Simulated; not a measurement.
Consider ZrO2 in the fluorite structure (space group Fm-3m, No. 225; a = 5.089 Å).

All numbers come from plane-wave PAW DFT at the r2SCAN level (unnamed code 500 eV), no SOC and no spin polarisation, so a magnetic state of the holes, which is possible in O 2p bands at such densities, was not tried.

Carriers are added at fixed cell with a uniform background; the Fermi–Dirac width is that of 300 K.

One change was made to it. Results:

| quantity | base | after |
|---|---|---|
| gap between the host's bands | 3.89 eV | 4.62 eV |
| Fermi level relative to the doped band's edge (positive inside the band; to 0.05 eV) | – | +0.55 eV |
| gap character | indirect, X → Γ | indirect, X → Γ |

Task: Name the change that was made.
A) holes 2.0×10^22 cm⁻³
B) holes 7.0×10^21 cm⁻³
C) holes 5.0×10^21 cm⁻³

Result: A, holes 2.0×10^22 cm⁻³. For comparison, the gap between the host's bands in the other runs: holes 5.0×10^21 cm⁻³ gives 4.07 eV; holes 7.0×10^21 cm⁻³ gives 4.15 eV.

Carriers are added with a uniform compensating background; total energy and stress of such cells depend on the potential's zero and are not compared; many-body gap narrowing is missing at this level. Whether these cells are dynamically stable was not tested. This is not the structure that ZrO2 has at room temperature and ambient pressure.
